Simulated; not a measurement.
A structure of Al 3C slid on a slip plane off equilibrium:

```yaml
crystal:
  lattice:
    - [2.85772, 0.00000, 0.00000]
    - [-1.42886, 2.47486, 0.00000]
    - [0.00000, 0.32998, 20.99990]
  atoms:
    - { symbol: Al, position: [0.00000, 0.00000, 0.00000] }
    - { symbol: Al, position: [0.32593, 0.65185, 0.11111] }
    - { symbol: Al, position: [0.65185, 0.30371, 0.22222] }
    - { symbol: Al, position: [0.97778, 0.95556, 0.33333] }
    - { symbol: Al, position: [0.30370, 0.60741, 0.44444] }
    - { symbol: Al, position: [0.62963, 0.25926, 0.55556] }
    - { symbol: Al, position: [0.95556, 0.91111, 0.66667] }
    - { symbol: Al, position: [0.28148, 0.56296, 0.77778] }
    - { symbol: Al, position: [0.60741, 0.21482, 0.88889] }
```

Computed with PBE (plane waves to 420 eV, PAW). Spin–orbit coupling is left out. Its k-point mesh 27×27×5, Fermi–Dirac width 0.1 eV.

### Question
What forces act on the atoms (eV/Å, in the order given)?

### Answer
```csv
atom,Fx,Fy,Fz
Al1,0.000,-0.108,0.080
Al2,0.000,-0.016,0.002
Al3,0.000,0.007,-0.001
Al4,0.000,0.000,0.000
Al5,0.000,0.000,0.000
Al6,0.000,0.000,0.000
Al7,0.000,-0.007,0.001
Al8,0.000,0.016,-0.002
Al9,0.000,0.108,-0.080
```
